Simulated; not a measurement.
## ZrO2, alloy series

Take ZrO₂ in the fluorite structure (space group Fm-3m, No. 225; a = 5.116 Å) as the base.

The other end (x = 1) is ZrC2 in the fluorite structure (space group Fm-3m, No. 225; a hypothetical phase, not in the database extracts checked): 12.75 Å³/atom, gap zero; this end may not be an ambient phase.

C replaces a fraction x of O; each row is one arrangement (x, atoms in the cell, starting space group or random), fully relaxed.

Level of theory: PBE (PAW; 420 eV plane waves; without spin-orbit coupling), earlier PAW set.

Candidates:
(a) x(C) = 0.625, 12 atoms, Pmm2
(b) x(C) = 0.25, 12 atoms, P4_2/nmc
(c) x(C) = 0.667, 9 atoms, Imm2
(d) x(C) = 0.5, 12 atoms, P-4m2

Notes on the quantities. mixing energy: to 0.01 eV only: unlike meshes or grids; against an end that may be hypothetical.

Task: Order them by mixing energy, highest first.

Result: (b) x(C) = 0.25, 12 atoms, P4_2/nmc (+0.27 eV/atom), (d) x(C) = 0.5, 12 atoms, P-4m2 (+0.22 eV/atom), (c) x(C) = 0.667, 9 atoms, Imm2 (-0.38 eV/atom), (a) x(C) = 0.625, 12 atoms, Pmm2 (-0.59 eV/atom)

These are small ordered cells, not random alloys; other orderings at the same x differ. Stability against distortions was not tested. The final runs are not spin-polarised. ZrC2 has a high density of states at the Fermi level and may be magnetic at this level. Under x(C) = 0.625, 12 atoms, Pmm2 the cell changed shape so far that it is another structure. This is not the structure that ZrO2 has at room temperature and ambient pressure.
